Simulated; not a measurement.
CdGa2Se4: pressure series

The reference is CdGa$_{2}$Se$_{4}$ (space group I-4, No. 82).

```xyz
7
Lattice="-2.9341 2.9341 5.4894 2.9341 -2.9341 5.4894 2.9341 2.9341 -5.4894" Properties=species:S:1:pos:R:3 pbc="T T T"
Se     1.5989     1.5355     1.5133
Se     1.5355     4.2692    -1.5133
Se     1.3351     1.3986     7.0027
Se     1.3986    -1.3351     3.9761
Ga     0.0000     2.9341     2.7447
Ga     0.0000     0.0000     5.4894
Cd     0.0000     0.0000     0.0000
```

Cell and atoms are relaxed at each pressure.

Computed with PBE (PAW, without spin-orbit coupling).

Notes on the quantities. enthalpy: H = E + PV relative to the base's energy.

| variant | enthalpy | band gap | lattice parameter a |
|---|---|---|---|
| base | – | 1.34 eV | 5.868 Å |
| pressure 0.9 GPa | +0.15 eV/atom | 1.38 eV | 5.810 Å |
| pressure 2.1 GPa | +0.34 eV/atom | ___ | 5.742 Å |
| pressure 4.5 GPa | +0.71 eV/atom | 1.46 eV | 5.629 Å |
| pressure 9 GPa | +1.37 eV/atom | 1.47 eV | 5.470 Å |
| pressure 15 GPa | +2.18 eV/atom | ___ | 5.313 Å |

Task: Fill in the withheld entries from the trend.

Result: 
- pressure 2.1 GPa, band gap: 1.42 eV
- pressure 15 GPa, band gap: 1.40 eV

Load acts through the strain it causes; cell and atoms are relaxed under it. Stability against distortions was not tested. No other phases were tried under pressure.
